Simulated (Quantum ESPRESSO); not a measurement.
Zone-centre phonon calculation of SrMg3O4 (P4/mmm, 8 atoms in the cell) at several settings

```
CELL_PARAMETERS angstrom
      3.30150     0.00000     0.00000
      0.00000     3.30150     0.00000
      0.00000     0.00000     8.97961
ATOMIC_POSITIONS crystal
  Sr 0.00000 0.00000 0.00000
  Mg 0.50000 0.50000 0.72765
  Mg 0.50000 0.50000 0.27235
  Mg 0.00000 0.00000 0.50000
  O  0.00000 0.00000 0.27498
  O  0.00000 0.00000 0.72502
  O  0.50000 0.50000 0.00000
  O  0.50000 0.50000 0.50000
```

Base: Quantum ESPRESSO with PBEsol, GBRV 1.5 ultrasoft (PBESOL) pseudopotentials. Its settings: ecutwfc = 40 Ry; ecutrho = 200 Ry; occupations = smearing; smearing = fermi-dirac; degauss = 0.0036749 Ry; potentials = {Sr: sr_pbesol_v1.uspp.F.UPF, Mg: mg_pbesol_v1.4.uspp.F.UPF, O: o_pbesol_v1.2.uspp.F.UPF}; K_POINTS = automatic 8 8 3 1 1 1; conv_thr = 1e-10 Ry; mixing_beta = 0.4. Starting volume 12.23 Å³ per atom.

Each line gives the change from the base single point and the result:

- ecutwfc: 40 Ry → 28 Ry; ecutrho: 200 Ry → 140 Ry; pseudopotentials: {Sr: sr_pbesol_v1.uspp.F.UPF, Mg: mg_pbesol_v1.4.uspp.F.UPF, O: o_pbesol_v1.2.uspp.F.UPF} → {Sr: sr_lda_v1.uspp.F.UPF, Mg: mg_lda_v1.4.uspp.F.UPF, O: o_lda_v1.2.uspp.F.UPF}; ph.x.tr2_ph: default → 1e-14; ph.x.fildyn: default → dyn.G; dynmat.x.fildyn: default → dyn.G; dynmat.x.asr: default → simple [DFT, LDA (PZ), plane waves, GBRV 1.5 ultrasoft (LDA) pseudopotentials]: pressure -31.90 GPa; largest force (vector length) 0.154 eV/Å; zone-centre frequencies (cm⁻¹; negative means imaginary) -177, -127, -127, -90, -90, 0, 0, 0, 61, 61, 135, 135, 202, 202, 218, 285, 285, 289, 385, 443, 443, 512, 563, 580.
- pseudopotentials: {Sr: sr_pbesol_v1.uspp.F.UPF, Mg: mg_pbesol_v1.4.uspp.F.UPF, O: o_pbesol_v1.2.uspp.F.UPF} → {Sr: sr_lda_v1.uspp.F.UPF, Mg: mg_lda_v1.4.uspp.F.UPF, O: o_lda_v1.2.uspp.F.UPF}; K_POINTS: automatic 8 8 3 1 1 1 → automatic 5 5 2 1 1 1; ph.x.tr2_ph: default → 1e-14; ph.x.fildyn: default → dyn.G; dynmat.x.fildyn: default → dyn.G; dynmat.x.asr: default → simple [DFT, LDA (PZ), plane waves, GBRV 1.5 ultrasoft (LDA) pseudopotentials]: pressure -8.43 GPa; largest force (vector length) 0.180 eV/Å; zone-centre frequencies (cm⁻¹; negative means imaginary) -175, -122, -122, -80, -80, 0, 0, 0, 74, 74, 135, 135, 204, 204, 218, 290, 292, 292, 383, 442, 442, 515, 564, 582.

The starting cell comes from a database of computed structures (which also holds hypothetical and non-ambient phases and stackings), without a prior relaxation at this level. In the base run, with a pressure of about -4 GPa the cell is away from its equilibrium volume at this level.

The LDA pressure of -31.90 GPa at 28 Ry is mostly Pulay stress from the too small plane-wave basis, and doesn't measure how far the cell is from equilibrium; at 40 Ry LDA gives -8.43 GPa.

Frequencies and response belong to this unrelaxed cell, and polar modes hold no LO-TO splitting.
